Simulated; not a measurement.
CdS under load (space group P6_3mc), r2SCAN with spin-orbit coupling, rigid bands run with an electronic-structure code. Condition of this run: hydrostatic pressure of 3.2 GPa (compression positive) (the target of the relaxation). Band gap 1.80 eV, N_c = 1.87e18 cm⁻³ and N_v = 4.37e19 cm⁻³ at 300 K, conductivity masses along z (a = (4.06, 0.00, 0.00) Å; b = (-2.03, 3.51, 0.00) Å; c = (0.00, 0.00, 6.61) Å) of 0.168 mₑ (electrons) and 1.45 mₑ (holes). Take k_BT = 0.02585 eV.

### Question
What thermal injection velocity √(2k_BT/πm) limits a ballistic channel along the direction named?

### Answer
1.31e7 cm/s for electrons and 4.47e6 cm/s for holes, a ratio of √(m_h/m_e) = 2.94, for dilute carriers.

### Question
Find the intrinsic carrier density and the intrinsic Fermi level.

### Answer
n_i = √(N_c N_v) exp(−E_g/2k_BT) = 9.04e18 × exp(−34.81) = 6.9e3 cm⁻³. The level lies (k_BT/2) ln(N_v/N_c) = 41 meV from mid-gap (positive towards the conduction band). Each 0.1 eV added to the gap lowers n_i by a factor of 6.9.

### Question
A film of it is 8 nm thick, with its normal along the direction named. Estimate the confinement energies in an infinite well.

### Answer
ħ²π²/(2m t²) = 0.376 eV·nm²/(m/mₑ × t²) gives 35.0 meV for electrons and 4.05 meV for holes, so the gap would widen to about 1.84 eV. Finite barriers and nonparabolic bands lower this, and with several valleys or bands the heaviest mass along the normal sets the lowest level, not this average.

Rigid bands with the computed gap; masses take one relaxation time for all states. Geometry: cell and atoms relaxed with PBEsol.
